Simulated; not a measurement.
O interstitial started on C in monolayer SiC. Level of theory: PBE, PAW (plane waves to 420 eV).

Input file:

Input:
```yaml
crystal:
  lattice:
    - [15.4831426807, 0.0, 0.0]
    - [-7.7415713403, 13.4087948919, 0.0]
    - [0.0, 0.0, 20.0]
  atoms:
    - { symbol: Si, position: [0.0701746797, 0.1329114844, 0.4992055943] }
    - { symbol: C, position: [0.1340199978, 0.0708376538, 0.4999138099] }
    - { symbol: Si, position: [0.0661924346, 0.3327776406, 0.4997985427] }
    - { symbol: C, position: [0.134074821, 0.2638025875, 0.5015753055] }
    - { symbol: Si, position: [0.0664151332, 0.5327182845, 0.499825124] }
    - { symbol: C, position: [0.1333955975, 0.4661342753, 0.4998977967] }
    - { symbol: Si, position: [0.0670953757, 0.7331106686, 0.4999263903] }
    - { symbol: C, position: [0.1331803786, 0.6667567851, 0.4995812547] }
    - { symbol: Si, position: [0.0676641443, 0.9373114634, 0.5011390144] }
    - { symbol: C, position: [0.136617684, 0.8682266147, 0.4979634971] }
    - { symbol: Si, position: [0.2675137551, 0.1324169081, 0.4972429445] }
    - { symbol: C, position: [0.3303986938, 0.0675953154, 0.5012993885] }
    - { symbol: Si, position: [0.2624818624, 0.3307197353, 0.5009825954] }
    - { symbol: C, position: [0.3305834356, 0.2635102007, 0.5019232453] }
    - { symbol: Si, position: [0.2666899835, 0.5339258153, 0.4999911405] }
    - { symbol: C, position: [0.3336491884, 0.4663176894, 0.4999394333] }
    - { symbol: Si, position: [0.2661757162, 0.7327914987, 0.5002037654] }
    - { symbol: C, position: [0.3332688368, 0.66615937, 0.500255708] }
    - { symbol: Si, position: [0.2689818213, 0.9354795951, 0.4975495045] }
    - { symbol: C, position: [0.3339022472, 0.8666645268, 0.500088301] }
    - { symbol: Si, position: [0.4669232763, 0.1335748242, 0.4995935229] }
    - { symbol: C, position: [0.5331592309, 0.0660875107, 0.5002091523] }
    - { symbol: Si, position: [0.4673295329, 0.333709772, 0.4999385124] }
    - { symbol: C, position: [0.5336023897, 0.2665396583, 0.4996408742] }
    - { symbol: Si, position: [0.4666063698, 0.5335899201, 0.4996106476] }
    - { symbol: C, position: [0.5332864275, 0.4660645972, 0.5000294514] }
    - { symbol: Si, position: [0.4666204307, 0.7338900061, 0.4999910142] }
    - { symbol: C, position: [0.5328657171, 0.6665139445, 0.5003166515] }
    - { symbol: Si, position: [0.4668918111, 0.9339538379, 0.4998415748] }
    - { symbol: C, position: [0.5337990611, 0.8671982778, 0.4997730315] }
    - { symbol: Si, position: [0.6672766465, 0.133880732, 0.5000061695] }
    - { symbol: C, position: [0.7335337543, 0.0670764267, 0.4996436086] }
    - { symbol: Si, position: [0.6667412737, 0.3329333832, 0.5002922465] }
    - { symbol: C, position: [0.733190425, 0.2660557816, 0.4998624048] }
    - { symbol: Si, position: [0.6669212484, 0.5330293743, 0.4997511994] }
    - { symbol: C, position: [0.7332238407, 0.4670207346, 0.4996886449] }
    - { symbol: Si, position: [0.666013165, 0.73310483, 0.4999310135] }
    - { symbol: C, position: [0.7336663947, 0.6673200359, 0.500102901] }
    - { symbol: Si, position: [0.6660100981, 0.9331082779, 0.4999515053] }
    - { symbol: C, position: [0.7336079481, 0.8672624629, 0.4997935671] }
    - { symbol: Si, position: [0.8671422121, 0.1336094003, 0.5003161798] }
    - { symbol: C, position: [0.934260679, 0.0693416805, 0.4976161495] }
    - { symbol: Si, position: [0.8664891411, 0.33340966, 0.5004147325] }
    - { symbol: C, position: [0.9326997571, 0.2664517762, 0.5001258515] }
    - { symbol: Si, position: [0.8671771806, 0.5338523329, 0.5002089579] }
    - { symbol: C, position: [0.9335137263, 0.4664432329, 0.4996409369] }
    - { symbol: Si, position: [0.8660703734, 0.732768467, 0.4999935083] }
    - { symbol: C, position: [0.9332903649, 0.6662665497, 0.4996597731] }
    - { symbol: Si, position: [0.8693709965, 0.937735202, 0.4996276562] }
    - { symbol: C, position: [0.937230748, 0.8692023902, 0.5014020788] }
    - { symbol: O, position: [0.1339846892, 0.0636429345, 0.4304434691] }
basis:
  ecutwfc: 420
  ecutrho_ratio: 4
  xc_grid: 2
kpoints:
  mp_grid: { grid: [2, 2, 1] }
hamiltonian:
  xc: pbe
  dispersion: none
  pseudopotentials: { kind: paw }
scf:
  n_extra_bands: 10
  occupations: { method: fermi_dirac, width: 0.01 }
relax:
  f_tol: 0.02
  max_steps: 90
checkpoint:
  write: qp0m0.run
  write_every: 1000
output:
  forces: true
```

Log, shortened and rounded:

```
Relaxation: its limit of steps is 90 (relax.max_steps)
WARN dft: RAYON_NUM_THREADS=8 ignored (pool sized by the plan → 8); use --threads N
Pseudopotentials: kind: paw
Pseudopotential: Si, paw, valence charge 4
Pseudopotential: C, paw, valence charge 4
Pseudopotential: O, paw, valence charge 6
Functional definition: PBE
Crystal: 51 atoms, lattice volume = 4152.206 Å³
Basis set: ecut = 420 eV, 81103 PW (Γ), exchange–correlation on 216×216×270 points (8 copies of the dense FFT grid, shifted against one another)
Bands: 113, of which v1, the nominal top of the filled ones, is band 103 counted from 1 (102 counted from 0)
Symmetry: 1 space group operations
Space group: P1 (ITA 1), of the structure as read, at distance tolerance 1.6e-4 Å
k-points: 4
Initial density: superposition of atomic densities (neutral atoms: chi_scale 0, normalization atom), corrected by the library's trained network
Initial wavefunctions: pseudopotential atomic-orbital guess
Eigensolver: davidson
Functional: x = pbe(κ = 0.804, μ = 0.219515), c = pbe(β = 0.066725)
SCF iter   1: F=—  HF=-22717.846327 eV  |F-HF|=—  |Δ(HF+E_count)|=         —  Δρ=2.57e-3  dr2=4.73e-1  ethr=1.77e-3  ⟨swp⟩=10.0  Hψ=2743  notcnv=0
all-band conjugate gradients solve this SCF's bands
preconditioner: auto → Resta (q_TF=auto, 1.654 Å⁻¹)
SCF iter   2: F=—  HF=-22717.826538 eV  |F-HF|=—  |Δ(HF+E_count)|=   1.98e-2  Δρ=2.81e-3  dr2=3.20e-1  ethr=2.30e-4  ⟨swp⟩=4.0  Hψ=1241  notcnv=0  defer=11
SCF iter   3: F=—  HF=-22717.776257 eV  |F-HF|=—  |Δ(HF+E_count)|=   5.03e-2  Δρ=6.89e-4  dr2=2.68e-2  ethr=1.55e-4  ⟨swp⟩=3.0  Hψ=906  notcnv=0  defer=11
SCF iter   4: F=—  HF=-22717.782621 eV  |F-HF|=—  |Δ(HF+E_count)|=   6.36e-3  Δρ=2.48e-4  dr2=3.12e-3  ethr=1.30e-5  ⟨swp⟩=2.0  Hψ=899  notcnv=0  defer=11
SCF iter   5: F=—  HF=-22717.782138 eV  |F-HF|=—  |Δ(HF+E_count)|=   4.83e-4  Δρ=7.24e-5  dr2=2.77e-4  ethr=1.52e-6  ⟨swp⟩=2.0  Hψ=876  notcnv=0  defer=11
SCF iter   6: F=—  HF=-22717.782205 eV  |F-HF|=—  |Δ(HF+E_count)|=   6.67e-5  Δρ=2.99e-5  dr2=4.87e-5  ethr=1.35e-7  ⟨swp⟩=2.0  Hψ=853  notcnv=0  defer=11
SCF iter   7: F=-22717.782206 eV  HF=-22717.782208 eV  |F-HF|=2.04e-6  |Δ(HF+E_count)|=   2.62e-6  Δρ=1.04e-5  dr2=5.72e-6  ethr=4.85e-9  ⟨swp⟩=5.0  Hψ=2007  notcnv=0
SCF 1 converged in 7 iterations: F = -22717.782206 eV  dr2 = 5.72e-6
relax step   1: F+E_penalty+E_count = -22717.78220571 eV  Δ(F+E_penalty+E_count) = +0.000e0 eV  Δτ_max = 0.0000 Å  (7 SCF iters, dr2 threshold 1.00e-5 eV, accepted)
relax step   2: F+E_penalty+E_count = -22718.59279498 eV  Δ(F+E_penalty+E_count) = -8.106e-1 eV  Δτ_max = 0.1812 Å  (7 SCF iters, dr2 threshold 1.00e-4 eV, accepted)
relax step   3: F+E_penalty+E_count = -22719.02859950 eV  Δ(F+E_penalty+E_count) = -4.358e-1 eV  Δτ_max = 0.2000 Å  (6 SCF iters, dr2 threshold 1.00e-4 eV, accepted)
relax step   4: F+E_penalty+E_count = -22719.32901836 eV  Δ(F+E_penalty+E_count) = -3.004e-1 eV  Δτ_max = 0.1909 Å  (6 SCF iters, dr2 threshold 1.00e-4 eV, accepted)
relax step   5: F+E_penalty+E_count = -22719.38447795 eV  Δ(F+E_penalty+E_count) = -5.546e-2 eV  Δτ_max = 0.1954 Å  (6 SCF iters, dr2 threshold 1.00e-4 eV, accepted)
relax step   6: F+E_penalty+E_count = -22719.55677668 eV  Δ(F+E_penalty+E_count) = -1.723e-1 eV  Δτ_max = 0.1999 Å  (6 SCF iters, dr2 threshold 1.00e-4 eV, accepted)
relax step   7: F+E_penalty+E_count = -22719.56150179 eV  Δ(F+E_penalty+E_count) = -4.725e-3 eV  Δτ_max = 0.1202 Å  (7 SCF iters, dr2 threshold 3.75e-6 eV, accepted)
relax step   8: F+E_penalty+E_count = -22719.57548399 eV  Δ(F+E_penalty+E_count) = -1.398e-2 eV  Δτ_max = 0.0528 Å  (6 SCF iters, dr2 threshold 1.02e-5 eV, accepted)
relax step   9: F+E_penalty+E_count = -22719.57632693 eV  Δ(F+E_penalty+E_count) = -8.429e-4 eV  Δτ_max = 0.0219 Å  (8 SCF iters, accepted)
relax step  10: F+E_penalty+E_count = -22719.57671951 eV  Δ(F+E_penalty+E_count) = -3.926e-4 eV  Δτ_max = 0.0133 Å  (7 SCF iters, accepted)
relax step  11: F+E_penalty+E_count = -22719.57679322 eV  Δ(F+E_penalty+E_count) = -7.371e-5 eV  Δτ_max = 0.0025 Å  (5 SCF iters, accepted)
SCF converged after 5 iterations
Stability not checked: this state was not tested for a lower state beside it, because too few of the mixer's solves of this state at the end of the SCF gave a …
Free energy (F): -22719.576793 eV
Harris-Foulkes:  -22719.576793 eV  (|F-HF|=4.67e-9)
Internal energy: -22719.576793 eV  (E = F + TS)
E sigma→0 (E₀):  -22719.576793 eV
Fermi energy:    -2.374380 eV
--- Per-component energies (eV) ---
  E_band       = -1846.848120
  E_kinetic    = 3457.574015
  E_local      = -53941.967469  (includes V_loc(G=0)·N_el)
  E_nonlocal   = 1362.455268
  E_hartree    = 25145.147575
  E_xc         = -2658.017103
  E_vxc        = -2752.920310  (∫ρ·V_xc dr)
  E_paw        = -15457.476607  (= ΣΔE_a)
  E_vpaw       = -262.289730  (= ΣTr[D̂ρ^β])
  E_aug_tail   = 0.002733  (compensation charges beyond the density's cutoff)
  E_ewald      = 19372.704797
  E_smearing   = -0.000000  (= −TS)
  E_closure    = -0.000000  (closes the sum)
  Σ components = -22719.576793   (vs F -22719.576793, Δ=0.00e0)
  [band-id]    e_kinetic+e_local+e_nonlocal+2·e_hartree+e_vxc+e_vpaw+e_augmentation_tail = -1846.850344   (vs E_band -1846.848120, Δ=-2.22e-3)
--- Band table ---
  band table: none
--- Relaxed structure (11 steps of the walk, 11 accepted, 0 SCFs on fresh bases) ---
  F+E_penalty+E_count = -22719.57679322 eV 
  atoms:
    - { symbol: Si, position: [0.062905, 0.137479, 0.517467] }
    - { symbol: C, position: [0.131569, 0.068817, 0.527679] }
    - { symbol: Si, position: [0.065956, 0.335214, 0.505692] }
    - { symbol: C, position: [0.133123, 0.268767, 0.510337] }
    - { symbol: Si, position: [0.066480, 0.534525, 0.500246] }
    - { symbol: C, position: [0.133273, 0.467876, 0.502070] }
    - { symbol: Si, position: [0.067375, 0.734832, 0.498924] }
    - { symbol: C, position: [0.133671, 0.667527, 0.500571] }
    - { symbol: Si, position: [0.072256, 0.938178, 0.497438] }
    - { symbol: C, position: [0.134759, 0.867297, 0.502113] }
    - { symbol: Si, position: [0.262203, 0.128123, 0.497433] }
    - { symbol: C, position: [0.333094, 0.065630, 0.502113] }
    - { symbol: Si, position: [0.266584, 0.332339, 0.500338] }
    - { symbol: C, position: [0.329653, 0.262967, 0.491251] }
    - { symbol: Si, position: [0.266701, 0.533068, 0.500626] }
    - { symbol: C, position: [0.332912, 0.465733, 0.498163] }
    - { symbol: Si, position: [0.266971, 0.733015, 0.501778] }
    - { symbol: C, position: [0.333745, 0.666275, 0.500531] }
    - { symbol: Si, position: [0.267702, 0.932682, 0.502888] }
    - { symbol: C, position: [0.334311, 0.866079, 0.503111] }
    - { symbol: Si, position: [0.465551, 0.133007, 0.498915] }
    - { symbol: C, position: [0.532866, 0.066720, 0.500561] }
    - { symbol: Si, position: [0.463928, 0.331322, 0.491068] }
    - { symbol: C, position: [0.532363, 0.266390, 0.493685] }
    - { symbol: Si, position: [0.466525, 0.533009, 0.494053] }
    - { symbol: C, position: [0.532349, 0.465635, 0.491032] }
    - { symbol: Si, position: [0.467143, 0.733244, 0.498844] }
    - { symbol: C, position: [0.533787, 0.666603, 0.495008] }
    - { symbol: Si, position: [0.467371, 0.933416, 0.501773] }
    - { symbol: C, position: [0.534115, 0.866645, 0.500524] }
    - { symbol: Si, position: [0.665862, 0.133911, 0.500236] }
    - { symbol: C, position: [0.732516, 0.067120, 0.502061] }
    - { symbol: Si, position: [0.665669, 0.333746, 0.494617] }
    - { symbol: C, position: [0.732700, 0.267287, 0.498520] }
    - { symbol: Si, position: [0.666496, 0.533889, 0.491152] }
    - { symbol: C, position: [0.733162, 0.467230, 0.492300] }
    - { symbol: Si, position: [0.667377, 0.733864, 0.494052] }
    - { symbol: C, position: [0.734752, 0.668040, 0.491033] }
    - { symbol: Si, position: [0.667318, 0.933689, 0.500624] }
    - { symbol: C, position: [0.734656, 0.867480, 0.498162] }
    - { symbol: Si, position: [0.865172, 0.134435, 0.505690] }
    - { symbol: C, position: [0.931620, 0.067269, 0.510346] }
    - { symbol: Si, position: [0.865889, 0.334502, 0.500670] }
    - { symbol: C, position: [0.932700, 0.267695, 0.505383] }
    - { symbol: Si, position: [0.866639, 0.534715, 0.494619] }
    - { symbol: C, position: [0.933108, 0.467697, 0.498527] }
    - { symbol: Si, position: [0.869061, 0.736457, 0.491073] }
    - { symbol: C, position: [0.933998, 0.668029, 0.493690] }
    - { symbol: Si, position: [0.868045, 0.933805, 0.500343] }
    - { symbol: C, position: [0.937419, 0.870737, 0.491258] }
    - { symbol: O, position: [0.149574, 0.050796, 0.445130] }
```
